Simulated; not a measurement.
Consider this model of amorphous silicon (Si$_{72}$).

```xyz
72
Lattice="11.3741 0.5133 -0.2970 0.5133 11.5689 0.1235 -0.2970 0.1235 10.9551" Properties=species:S:1:pos:R:3 pbc="T T T"
Si     8.3977     3.0375     5.0337
Si     6.2067    11.3823    10.4220
Si     6.0404     9.4097     9.0932
Si     9.6636     1.1986     0.0376
Si     5.4161     8.1606     3.7694
Si     0.9951     5.1175     0.0923
Si     8.4329     6.9895     0.7095
Si    10.3607    11.5106     5.7616
Si     1.6197     5.5095     4.0616
Si     6.7620    10.2025     6.9884
Si     9.9190     9.4384     8.9334
Si     4.5792     5.5971     8.4805
Si    10.1452     3.4632     3.5094
Si     4.7850     0.9408     4.0109
Si     7.6569     0.7958     9.4002
Si    10.1807     7.3550     2.2610
Si     2.3014     9.2165     8.6472
Si     4.4695     3.4510     4.9923
Si     6.4557     7.8907     1.6493
Si     8.9200    11.1159     7.6357
Si     0.3215     7.8779     8.0568
Si     3.6346     0.9856     1.6798
Si     0.4494     5.5508     8.7063
Si     7.0624     2.7493     2.1448
Si     7.0648     2.7320     8.2497
Si     2.8810    10.6169     6.7608
Si     5.5939     3.1062     0.3599
Si     2.3776     4.5469     1.9956
Si     2.8609    10.3700     1.8104
Si    10.6481     5.7488     3.9383
Si     5.0133    11.7059     6.3885
Si     7.3334     5.1666     4.9435
Si     6.8304    10.2366     1.5852
Si     7.1782     1.2018     3.9220
Si     3.9831     1.5279    10.3825
Si    11.3643     9.8018    -0.0607
Si     6.7124     8.2315     5.6513
Si     8.4442     5.0302    10.6408
Si     3.5836     3.3061     8.6536
Si    10.5676    11.0668     1.7677
Si     1.1638    10.9154     3.3520
Si     8.6263    10.7715     3.1093
Si     6.1390     6.1658     6.6922
Si     8.0271     8.2567     9.5676
Si    11.2839     9.3221     5.6034
Si     9.6088     5.2012     8.5497
Si     0.3132     2.8755     0.6988
Si     2.1406     3.6402     5.3639
Si    -0.0381     1.9678     8.0147
Si     0.0860     1.1411    10.1737
Si     4.9952    10.4109     3.0339
Si     1.6594    10.5921    10.5637
Si     0.5291     0.4692     6.4027
Si     4.2020     7.8650     9.2499
Si     4.5527     4.9772     1.3822
Si     3.6746     5.6512     6.0894
Si     8.9576     6.8648     5.3678
Si     0.6463     1.5501     4.2581
Si     8.1963     6.8052     7.6904
Si     0.6356     7.2213     1.1575
Si     9.2625     3.2166     1.2693
Si     9.5706     8.7832     4.0453
Si     9.1607     3.2397     7.2683
Si     1.8619     2.3025     2.3870
Si     3.1944     7.3868     4.2683
Si     1.4947     3.7154     7.6497
Si     2.7426     7.9564     1.9600
Si     5.0484     2.3532     7.0359
Si     1.9992     9.3251     4.9814
Si     4.4949     7.1984     0.5871
Si     5.8816     4.4761     3.2804
Si     6.3927     4.4748     9.6638
```

The numbers are results of PBE, scalar-relativistic without spin-orbit coupling (plane waves to 420 eV, PAW), not measurements.

It comes from a melt-quench run on a machine-learned potential (CHGNet), relaxed afterwards by DFT. The hot cell started wider than the set density and was brought back towards it in steps. It is the lowest in DFT energy of 2 quenches. It is a model cell: composition and starting density were chosen by hand, and all elements were melted together. No dispersion term was used. A short ab initio anneal came between quench and relaxation. Its density started from a set value of 2.34 and ended at 2.34 g/cm³. The quench (nominally 58 K/ps over its main leg) was far faster than any real one, so the model tends to hold more defects than a real film. A cell of this size samples the disorder only roughly. The volume was held where the preparation left it and the shape relaxed, at a PBE pressure of 0.3 GPa. On a 2×2×2 Γ-centred mesh force components of up to 0.19 eV/Å stay, since the relaxation ran on one k-point at (1/4, 1/4, 1/4).

Bonds are counted up to Si-Si 2.72 Å.

### Question
Give the coordination numbers, mean bond lengths and angles.

### Answer

The mean coordination of Si is 4.14 (1 with 3, 60 with 4, 11 with 5) and the mean Si-Si bond comes out as 2.397 Å (spread 0.070 Å, 149 counted). The bond angle at Si comes out as mean 107.6°, spread 17.5°.

### Question
Which atoms depart from the most common coordination of their element?

### Answer
Si8 has 3 (Si53 2.35 Å, Si45 2.38 Å, Si20 2.40 Å); Si12 has 5 (Si54 2.42 Å, Si72 2.44 Å, Si43 2.44 Å, Si39 2.50 Å, Si56 2.56 Å); Si14 has 5 (Si51 2.39 Å, Si34 2.41 Å, Si31 2.41 Å, Si22 2.60 Å, Si18 2.71 Å); Si18 has 5 (Si48 2.37 Å, Si68 2.39 Å, Si71 2.44 Å, Si56 2.58 Å, Si14 2.71 Å); Si22 has 5 (Si64 2.32 Å, Si35 2.38 Å, Si29 2.54 Å, Si14 2.60 Å, Si51 2.61 Å); Si29 has 5 (Si41 2.36 Å, Si52 2.38 Å, Si67 2.42 Å, Si51 2.46 Å, Si22 2.54 Å); Si43 has 5 (Si32 2.34 Å, Si59 2.37 Å, Si37 2.38 Å, Si12 2.44 Å, Si56 2.59 Å); Si51 has 5 (Si33 2.34 Å, Si14 2.39 Å, Si5 2.40 Å, Si29 2.46 Å, Si22 2.61 Å); Si56 has 5 (Si12 2.56 Å, Si65 2.56 Å, Si18 2.58 Å, Si43 2.59 Å, Si48 2.63 Å); Si57 has 5 (Si32 2.39 Å, Si62 2.41 Å, Si59 2.44 Å, Si30 2.48 Å, Si37 2.64 Å); Si61 has 5 (Si38 2.37 Å, Si4 2.40 Å, Si24 2.41 Å, Si13 2.42 Å, Si47 2.58 Å); Si65 has 5 (Si69 2.39 Å, Si5 2.40 Å, Si67 2.42 Å, Si9 2.46 Å, Si56 2.56 Å).
